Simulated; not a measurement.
Response to strain in CsSnI3

Consider CsSnI3 in the cubic perovskite structure (space group Pm-3m, No. 221; a = 6.031 Å). Axes: x, y, z lie along the cube axes.

Strains are applied to the cell and any free atomic positions relax; under biaxial strain the out-of-plane vector relaxes too.

The values are results of LDA (plane waves to 420 eV, PAW, without spin-orbit coupling), not measurements.

Notes on the quantities. pressure: mean of the normal stresses, compression positive; energy relative to the base: free energy F.

| change | pressure | energy relative to the base | volume per atom |
|---|---|---|---|
| base | 0.0 GPa | 0 meV/atom | 43.86 Å³ |
| biaxial strain −2.50 %, plane normal [111], relaxed out of plane | 0.4 GPa | +3.8 meV/atom | 43.13 Å³ |
| biaxial strain −2.00 %, plane normal [111], relaxed out of plane | (withheld) | +2.4 meV/atom | 43.28 Å³ |
| biaxial strain −1.50 %, plane normal [111], relaxed out of plane | (withheld) | +1.3 meV/atom | 43.42 Å³ |
| biaxial strain −1.00 %, plane normal [111], relaxed out of plane | 0.1 GPa | +0.6 meV/atom | 43.57 Å³ |
| biaxial strain −0.50 %, plane normal [111], relaxed out of plane | 0.1 GPa | +0.1 meV/atom | 43.72 Å³ |

**Question.** What belongs in the blanks?

**Answer.** 
- biaxial strain −2.00 %, plane normal [111], relaxed out of plane, pressure: 0.3 GPa
- biaxial strain −1.50 %, plane normal [111], relaxed out of plane, pressure: 0.2 GPa

No phonon test of stability was made. All final runs are without spin polarisation. Many cubic perovskites are stable only at high temperature; tilts and polar distortions were not tested.

The program is a quantum-chemistry and plane-wave code.
